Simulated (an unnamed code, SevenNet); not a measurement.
For PbI2 (R-3m, No. 166, 6 atoms in the cell; start mp-569595), the machine-learned potential SevenNet-l3i5 (trained on PBE and PBE+U data) gives:

- equilibrium lattice constant a = 4.679 Å
- lattice parameter c = 47.378 Å

Problem. What does r²SCAN (PAW; the unnamed code) give for the same quantities?

Solution. 
- lattice constant a: 4.627 Å (decreases by 1.1 %)
- lattice parameter c: 43.998 Å (falls by 7.1 %)

Changes are worked out from the printed values.

Unless a cell is named, each level is at its own relaxed cell (SevenNet-l3i5 49.90, r²SCAN 45.31 Å³/atom).

Levels without +SOC leave out spin–orbit coupling, which shifts energies and cells of such heavy elements.

Caveats: the relaxation could not lower the start's symmetry, so the cell can be a saddle point above a distorted one (SevenNet-l3i5). The unnamed code's density-functional and Hartree–Fock values are scalar-relativistic unless marked +SOC, with PAW data made under PBE.

A start named mp-… is a Materials Project structure, which need not be a measured phase.
